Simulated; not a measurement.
# Response to strain in ZnCu

Consider ZnCu in the CsCl type structure (space group Pm-3m, No. 221; a = 2.9642 Å; relaxed with 0.1 eV smearing). Axes: x, y, z lie along the cube axes.

Strains are applied to the cell and any free atomic positions relax; under biaxial strain the out-of-plane vector relaxes too.

All numbers come from Kohn–Sham DFT with the PBE functional, run with PAW and 420 eV plane waves, scalar-relativistic without spin-orbit coupling.

Notes on the quantities. energy relative to the base: free energy F.

| biaxial strain, plane normal [111], relaxed out of plane (%) | energy relative to the base (meV/atom) |
|---|---|
| 0 | 0.0 |
| 0.42 | 0.4 |
| 0.83 | 1.4 |
| 1.25 | 3.2 |
| 1.67 | 5.6 |
| 2.08 | ? |
| 2.5 | 12.3 |

Question: Fit ΔE = Aε² + Bε³ (ε in %) to the rows shown and predict the withheld row.

Answer: Least squares on the printed values gives A = 2.10 and B = -0.054 meV/atom (largest residual 0.0 meV/atom); this predicts 8.6 meV/atom, and the run gives 8.6 meV/atom, in agreement.

Stability against distortions was not tested. All final runs are without spin polarisation.
